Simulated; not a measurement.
Input and output of a self-consistent single point for AgAu3 (I4mm, 4 atoms in the cell) (unnamed code).

Level of theory: PBEsol, harder PAW files (source: dft) made with PBE (plane waves; the unnamed code).

The change in words: lattice scaled by 0.98; basis.ecutwfc: 420 eV → 340 eV; hamiltonian.pseudopotentials: {kind: paw} (the program's default PAW files) → {kind: paw, source: dft}. Reference geometry:
```xyz
4
Lattice="-2.0463 2.0463 4.1419 2.0463 -2.0463 4.1419 2.0463 2.0463 -4.1419" Properties=species:S:1:pos:R:3 pbc="T T T"
Ag     0.0000     0.0000     0.0500
Au     0.0000     2.0463     2.0710
Au     2.0463     0.0000     2.0710
Au     0.0000     0.0000     4.1419
```

Reference input (self-consistent single point, DFT, PBEsol, plane waves, default PAW files made with PBE): basis.ecutwfc = 420 eV; kpoints.mp_grid.grid = 8 8 8; hamiltonian.xc = pbesol; hamiltonian.pseudopotentials = {kind: paw} (the program's default PAW files); scf.occupations.method = fermi_dirac; scf.occupations.width = 0.1 eV. This run's input differs from it in these lines:

Unnamed-code input:
```diff
@@ -3,5 +3,5 @@
   lattice:
-    - [-2.046323, 2.046323, 4.141932]
-    - [2.046323, -2.046323, 4.141932]
-    - [2.046323, 2.046323, -4.141932]
+    - [-2.005397, 2.005397, 4.059093]
+    - [2.005397, -2.005397, 4.059093]
+    - [2.005397, 2.005397, -4.059093]
   atoms:
@@ -12,3 +12,3 @@
 basis:
-  ecutwfc: 420.0 eV
+  ecutwfc: 340.0 eV
 kpoints:
@@ -17,3 +17,3 @@
   xc: pbesol
-  pseudopotentials: { kind: paw }
+  pseudopotentials: { kind: paw, source: dft }
 scf:
```

The program printed (abridged):

```
SCF iter   1: F=—  HF=-46646.742319 eV  |F-HF|=—  |Δ(HF+E_count)|=         —  Δρ=1.36e-1  dr2=1.75e1  ethr=3.10e-3  ⟨swp⟩=5.1  Hψ=8216  notcnv=0  defer=13
all-band conjugate gradients solve this SCF's bands
preconditioner: auto → Kerker (q_TF=auto, 2.798 Å⁻¹)
SCF iter   2: F=—  HF=-46643.367094 eV  |F-HF|=—  |Δ(HF+E_count)|=    3.38e0  Δρ=6.96e-2  dr2=5.31e0  ethr=3.10e-3  ⟨swp⟩=2.9  Hψ=5656  notcnv=0  defer=108
   [... lines left out ...]
SCF iter   6: F=—  HF=-46641.903796 eV  |F-HF|=—  |Δ(HF+E_count)|=   8.97e-4  Δρ=3.51e-4  dr2=9.41e-5  ethr=4.52e-6  ⟨swp⟩=2.0  Hψ=3729  notcnv=0  defer=117
SCF iter   7: F=—  HF=-46641.903782 eV  |F-HF|=—  |Δ(HF+E_count)|=   1.41e-5  Δρ=1.02e-4  dr2=1.21e-5  ethr=1.24e-7  ⟨swp⟩=2.2  Hψ=3980  notcnv=0  defer=117
SCF iter   8: F=—  HF=-46641.903780 eV  |F-HF|=—  |Δ(HF+E_count)|=   2.88e-6  Δρ=2.81e-5  dr2=7.43e-7  ethr=1.59e-8  ⟨swp⟩=2.2  Hψ=3777  notcnv=0  defer=117
SCF iter   9: F=-46641.903779 eV  HF=-46641.903779 eV  |F-HF|=3.74e-8  |Δ(HF+E_count)|=   1.97e-7  Δρ=7.37e-6  dr2=5.36e-8  ethr=1.32e-10  ⟨swp⟩=9.5  Hψ=10994  notcnv=0
SCF 1 converged in 9 iterations: F = -46641.903779 eV  dr2 = 5.36e-8
Free energy (F): -46641.903779 eV
Internal energy: -46641.867691 eV  (E = F + TS)
E sigma→0 (E₀):  -46641.885735 eV
Entropy (-TS):   -0.036088 eV (-9.022 meV/atom)
Fermi energy:    21.282031 eV
--- Forces (eV/Å), atoms counted from 1 ---
  atom   1  Ag    -0.00000000    -0.00000000    -0.29342473
  atom   2  Au     0.00000000     0.00000000     0.17467922
  atom   3  Au     0.00000000    -0.00000000     0.17467922
  atom   4  Au    -0.00000000    -0.00000000    -0.05593458
--- Stress (GPa, compression-positive) ---
        2.011769       0.000000      -0.000000
        0.000000       2.011769       0.000000
       -0.000000       0.000000       2.388997
  P = ⅓ Tr σ = 2.1375 GPa (21.375 kbar)
  The stress holds the Pulay correction. Without it, at fixed plane waves, as pw.x and ABINIT print it: P = -104.9477 GPa
```

The run converged in 9 iterations. Against the reference run the pressure goes from -3.73 to 2.14 GPa and the largest force goes from 0.255 to 0.293 eV/Å.

The starting cell comes from a database of computed structures (which also holds hypothetical and non-ambient phases and stackings), without a prior relaxation at this level. Its lattice was rescaled by up to half a per cent. One atom was moved a little off its site on purpose. For this run, on top of that: lattice scaled by 0.98. The unnamed code's pressure includes its estimate of the finite-basis (Pulay) stress. Without the estimate this run gives -104.95 GPa. The cutoff lies far below the one recommended for these files, so the pressure isn't converged: it is a small remainder after a correction many times its size. Its change from the reference run mixes this basis error with the effect of compression and can't be used to judge the alloy's stiffness.
